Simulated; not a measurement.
```
HfZr3O8
1.0
   -2.52953     2.52953     5.05895
    2.52953    -2.52953     5.05895
    2.52953     2.52953    -5.05895
Zr Hf O
3 1 8
Direct
  0.75000   0.25000   0.50000
  0.25000   0.75000   0.50000
  0.00000   0.00000   0.00000
  0.50000   0.50000   0.00000
  0.62462   0.12594   0.00000
  0.12594   0.62462   0.00000
  0.87406   0.87406   0.49868
  0.37538   0.37538   0.50132
  0.37538   0.87406   0.00000
  0.87406   0.37538   0.00000
  0.62462   0.62462   0.49868
  0.12594   0.12594   0.50132
```

No spin polarisation.

Calculations: PBEsol, no SOC. Γ-centred 9×9×9 mesh, Fermi–Dirac width 0.05 eV.

Estimate the gap character (in this cell's own zone, which can be folded).

Indirect, M → Γ.

Estimate the band gap.

3.35 eV.

Each cell is one ordered arrangement of few atoms, which overstates ordering effects compared with a random alloy. With Hf present, leaving out spin-orbit coupling can change the band edges. Stability against distortions was not tested. The cell was made from ZrO2 by this change: x(Hf) = 0.25, 12 atoms, I4/mmm.
